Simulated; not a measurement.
Input for In-slab alone, frozen as in the stack:

Input:
```yaml
crystal:
  lattice:
    - [3.282280971, 0.0, 0.0]
    - [-1.641140485, 2.842538703, 0.0]
    - [0.0, 0.0, 32.381]
  atoms:
    - { symbol: In, position: [0.0, 0.0, 0.474843549] }
    - { symbol: In, position: [0.333333333, 0.666666667, 0.561986591] }
    - { symbol: In, position: [0.666666667, 0.333333333, 0.645591085] }
    - { symbol: In, position: [0.0, 0.0, 0.731584825] }
  symmetry: { detect: true }
basis:
  ecutwfc: 420
  ecutrho_ratio: 4
  xc_grid: 2
kpoints:
  mp_grid: { grid: [15, 15, 1] }
hamiltonian:
  xc: pbe
  dispersion: none
  pseudopotentials: { kind: paw }
scf:
  n_extra_bands: 16
  occupations: { method: fermi_dirac, width: 0.05 }
output:
  forces: true
  eigenvalues: true
efield:
  axis: 3
  dipole_correction: true
```

Level of theory: PBE (plane waves to 420 eV, PAW). Scalar-relativistic, without spin–orbit coupling. Its k-point mesh 15×15×1, Fermi–Dirac width 0.05 eV. A dipole correction is on.

Task: What does the end of the output print (band table and long remarks left out, numbers rounded to eight decimals)?

Result: 
```
SCF converged after 7 iterations
Free energy (F): -22390.987889 eV
Harris-Foulkes:  -22390.987889 eV  (|F-HF|=6.55e-11)
Internal energy: -22390.969685 eV  (E = F + TS)
E sigma→0 (E₀):  -22390.978787 eV
Entropy (-TS):   -0.018204 eV (-4.551 meV/atom)
Fermi energy:    1.077602 eV
Dipole field:    D = -0.000436 V/Å  (p = -0.000727 e·Å, saw-weighted, corrected)
Work function:   Φ+ = 3.8140 eV   Φ− = 3.7999 eV
Levels:          The Fermi level and band energies are counted from a zero that moves with the ramp; work functions are not
--- Per-component energies (eV) ---
  E_band       = -569.148765
  E_kinetic    = 964.431093
  E_local      = -67135.586293  (includes V_loc(G=0)·N_el)
  E_nonlocal   = 1464.058098
  E_hartree    = 32866.001079
  E_xc         = -863.382163
  E_vxc        = -398.988228  (∫ρ·V_xc dr)
  E_paw        = -16608.058871  (= ΣΔE_a)
  E_vpaw       = -1195.065822  (= ΣTr[D̂ρ^β])
  E_aug_tail   = 0.000102  (compensation charges beyond the density's cutoff)
  E_efield     = 0.000000  (sawtooth field / dipole correction)
  E_vefield    = 0.000211  (∫n·V_field dr)
  E_ewald      = 26921.567269
  E_smearing   = -0.018204  (= −TS)
  E_closure    = 0.000000  (closes the sum)
  Σ components = -22390.987889   (vs F -22390.987889, Δ=0.00e0)
--- Forces (eV/Å), atoms counted from 1 ---
  atom   1  In    0.00000000     0.00000000    -0.01699793
  atom   2  In    0.00000000    0.00000000    -0.06359493
  atom   3  In     0.00000000     0.00000000     0.01707668
  atom   4  In     0.00000000    0.00000000     0.06351495
  max |Σ_I F_I| component: 1.24e-6 eV/Å
```

Cost: around 10 core-seconds (rough).
